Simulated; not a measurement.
An input (Kohn–Sham DFT with the PBE functional, run with PAW and 420 eV plane waves, no spin-orbit coupling):

Input:
```yaml
crystal:
  lattice:
    - [0.0614097596, 3.5912140104, 3.5912140104]
    - [3.5912140104, 0.0614097596, 3.5912140104]
    - [3.65262377, 3.65262377, 0]
  atoms:
    - { symbol: K, position: [0, 0, 0] }
    - { symbol: I, position: [0.5, 0.5, 0.5] }
basis: { ecutwfc: 420, ecutrho_ratio: 4, xc_grid: 2, fft_grid_basis: typed }
kpoints: { mp_grid: { grid: [8, 8, 8] } }
hamiltonian:
  xc: pbe
  dispersion: none
  pseudopotentials: { kind: paw }
scf: { occupations: { method: fermi_dirac, width: 0.05 }, convergence: { dr2_threshold: 0.0000000002 } }
relax: { f_tol: 0.005, max_steps: 50 }
output: { forces: true, stress: true }
checkpoint: { write: state.ck, write_every: 1000 }
```

**Question.** Which symmetry and how many k-points will the program report, and about how many plane waves at Γ?

**Answer.** Space group Immm (ITA 71) with 8 operations, k-points 95 of 512, and 1825 plane waves at Γ.

The cells carry an imposed strain or load. No phonon test of stability was made. The cell was made from KI in the rock salt structure (space group Fm-3m, No. 225) by this change: tensor shear ε_xy = +1.71 %.
